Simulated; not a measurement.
Consider this model of amorphous indium oxide (In₂₄O₃₅).

```xyz
59
Lattice="9.3509 0.0000 0.0000 0.0000 9.3509 0.0000 0.0000 0.0000 9.3509" Properties=species:S:1:pos:R:3 pbc="T T T"
In     5.6733     5.5643     5.3806
In     4.8408     1.2281     0.1413
In     3.1686     3.4343     4.9696
In     5.8036     3.3755     2.9927
In     0.7629     5.5343     0.7147
In     2.0387     2.5086     1.6236
In     4.5324     4.5407     8.8338
In     5.5337     9.1239     3.4662
In     9.1914     0.0223     7.6819
In     1.5073     3.2430     7.7993
In     9.2867     1.5534     4.4523
In     2.0816     6.1820     6.3829
In     7.8942     2.3136     0.9958
In     2.2972     8.9937     3.1828
In     8.9531     4.5980     4.1931
In     5.7075     8.1454     7.3370
In     7.9541     5.7025     7.7678
In     9.1098     8.4965     1.3654
In     3.0145     0.2902     6.3177
In     6.4289     6.5863     1.8844
In     8.3135     7.8882     4.9679
In     3.0204     7.9654     0.1328
In     3.1956     5.6728     2.6068
In     6.5329     2.4401     6.6819
O      3.5246     5.6513     4.7265
O      6.0278     7.8182     5.2082
O      0.9852     9.0624     5.0234
O      5.3058     3.3117     5.1117
O      1.4912     7.3576     2.2030
O      4.9574     0.8958     7.2042
O      7.9107     7.7472     7.1260
O      3.2844     7.7389     7.1686
O      1.5443     1.2167     7.4424
O      7.6266     4.2953     6.1953
O      0.6995     5.2764     7.8885
O      3.0774     0.4844     1.2972
O      8.0844     0.4792     0.0662
O      5.3878     4.8192     1.4323
O      4.5508     7.4501     2.5734
O      8.1151     6.3408     0.5732
O      3.3090     2.8342     9.2598
O      3.1604     4.3253     6.9881
O      7.9580     0.9909     6.0082
O      5.1648     8.3978     9.3437
O      0.3706     3.2087     0.3126
O      3.5612     3.3818     2.9040
O      5.7322     5.8813     7.5569
O      5.9399     1.4322     2.0557
O      0.9488     8.0485     8.9706
O      6.3059     2.8638     8.8021
O      6.9483     5.4168     3.6530
O      8.0098     2.8811     3.1562
O      2.9558     5.8232     0.4326
O      3.7368     0.6279     4.3735
O      7.6106     8.2990     2.9375
O      1.0675     3.1721     5.2749
O      1.1762     4.5856     2.5725
O      0.3256     6.2957     5.1722
O      0.6789     1.0053     2.5050
```

The numbers are results of PBE, scalar-relativistic without spin-orbit coupling (plane waves to 420 eV, PAW), not measurements. The usual formal charges leave 2 electrons over, so the level spacing at the Fermi energy parts defect or band states and needn't be the band gap.

The cell was made by melting and quenching with the CHGNet potential and then relaxed with DFT. O atoms were pushed apart under 1.9 Å during the dynamics, to hinder bonds among them. The hot cell started wider than the set density and was brought back towards it in steps. It is the lowest in DFT energy of 2 quenches. It is a model cell: composition and starting density were chosen by hand, and all elements were melted together. No dispersion term was used. A short ab initio anneal came between quench and relaxation. Its density started from a set value of 6.41 and ended at 6.73 g/cm³. Cooling (nominally 88 K/ps over its main leg) ran many orders faster than in experiment, which tends to leave more defects and strain. A cell of this size samples the disorder only roughly. The volume was free in the relaxation, at fixed shape. Stress components on the final sampling reach 2.3 GPa. On a 2×2×2 Γ-centred mesh force components of up to 0.15 eV/Å stay, since the relaxation ran on the zone centre alone.

Cut-offs for bonds: In-In 3.12 Å, In-O 2.72 Å, O-O 1.58 Å. Two cations that share two anions don't count as bonded, nor two that share one unless they lie closer than In-In 3.04 Å.

### Question
Give the coordination numbers, mean bond lengths and angles.

### Answer

Mean coordination of In by anions: 5.58 (11 with 5, 12 with 6, 1 with 7)
Mean coordination of O: 3.83 (7 with 3, 27 with 4, 1 with 5)
Mean In-O bond: 2.234 Å (spread 0.119 Å, 134 counted)
Bond angle at In: mean 104.3°, spread 28.5°
Bond angle at O: mean 108.7°, spread 17.3°

### Question
List the pairs of like atoms that count as bonded by the rules above.

### Answer
There are none by these rules.

### Question
What Bader charges do the atoms carry, from a run on the zone centre alone?

### Answer
Means (range): In +1.76 e (+1.71 to +1.81), O -1.21 e (-1.23 to -1.17).
```csv
atom,charge (e)
In1,+1.75
In2,+1.78
In3,+1.72
In4,+1.76
In5,+1.78
In6,+1.78
In7,+1.81
In8,+1.73
In9,+1.78
In10,+1.79
In11,+1.72
In12,+1.77
In13,+1.74
In14,+1.73
In15,+1.79
In16,+1.78
In17,+1.76
In18,+1.76
In19,+1.71
In20,+1.77
In21,+1.73
In22,+1.77
In23,+1.79
In24,+1.74
O25,-1.21
O26,-1.19
O27,-1.23
O28,-1.20
O29,-1.23
O30,-1.21
O31,-1.21
O32,-1.21
O33,-1.19
O34,-1.21
O35,-1.18
O36,-1.22
O37,-1.21
O38,-1.21
O39,-1.22
O40,-1.22
O41,-1.22
O42,-1.20
O43,-1.22
O44,-1.17
O45,-1.23
O46,-1.19
O47,-1.20
O48,-1.19
O49,-1.21
O50,-1.21
O51,-1.23
O52,-1.19
O53,-1.21
O54,-1.18
O55,-1.20
O56,-1.21
O57,-1.20
O58,-1.19
O59,-1.23
```
